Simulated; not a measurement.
A structure of Ag-slab on TiN(111), N-ended-slab (a run towards one local minimum of the spacing) (facing atoms over hollows or bridges; layers strained to one cell) off equilibrium:

```
CELL_PARAMETERS angstrom
      3.02495     0.00000     0.00000
     -1.51248     2.61969     0.00000
      0.00000     0.00000    33.95900
ATOMIC_POSITIONS crystal
  N  0.33333 0.66667 0.26503
  Ti 0.66667 0.33333 0.30090
  N  0.00000 0.00000 0.33677
  Ti 0.33333 0.66667 0.37264
  N  0.66667 0.33333 0.40852
  Ti 0.00000 0.00000 0.44439
  N  0.33333 0.66667 0.48026
  Ag 0.66667 0.33333 0.52738
  Ag 0.00000 0.00000 0.59657
  Ag 0.33333 0.66667 0.66577
  Ag 0.66667 0.33333 0.73496
```

Method: PBE+D3(BJ) (plane waves to 420 eV, PAW). Spin–orbit coupling is left out; the runs are not spin-polarised. Its k-point mesh 18×18×1, Fermi–Dirac width 0.05 eV. A dipole correction is on.

**Question.** What forces act on the atoms (eV/Å, in the order given)?

**Answer.** 
```
atom     Fx     Fy      Fz
----  -----  -----  ------
N1    0.000  0.000   4.351
Ti2   0.000  0.000  -5.435
N3    0.000  0.000   1.087
Ti4   0.000  0.000   0.062
N5    0.000  0.000  -0.264
Ti6   0.000  0.000   2.860
N7    0.000  0.000  -2.952
Ag8   0.000  0.000   0.676
Ag9   0.000  0.000  -0.065
Ag10  0.000  0.000  -0.060
Ag11  0.000  0.000  -0.261
```
